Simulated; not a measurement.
The structure below was relaxed with PBEsol-D3(BJ) (PAW, no spin-orbit coupling).

```xyz
3
Lattice="3.3251 0.0000 0.0000 -1.6626 2.8796 0.0000 0.0000 0.0000 5.0952" Properties=species:S:1:pos:R:3 pbc="T T T"
P      0.0000     0.0000     0.0000
Ta     0.0000     1.9198     1.4615
Ta     1.6626     0.9599     3.6337
```

Task: Find the space group and the Wyckoff positions.

Result: Space group P-3m1 (No. 164); a = b = 3.325 Å, c = 5.095 Å, α = β = 90.00°, γ = 120.00°

| atom | site | symmetry | x | y | z |
|---|---|---|---|---|---|
| P | 1a | -3m. | 0.0000 | 0.0000 | 0.0000 |
| Ta | 2d | 3m. | 0.3333 | 0.6667 | 0.2868 |

A substituted structure can be a hypothetical phase: it was relaxed in the symmetry of its start and not tested for stability. Run without spin polarisation: Ta2P (odd electron count).
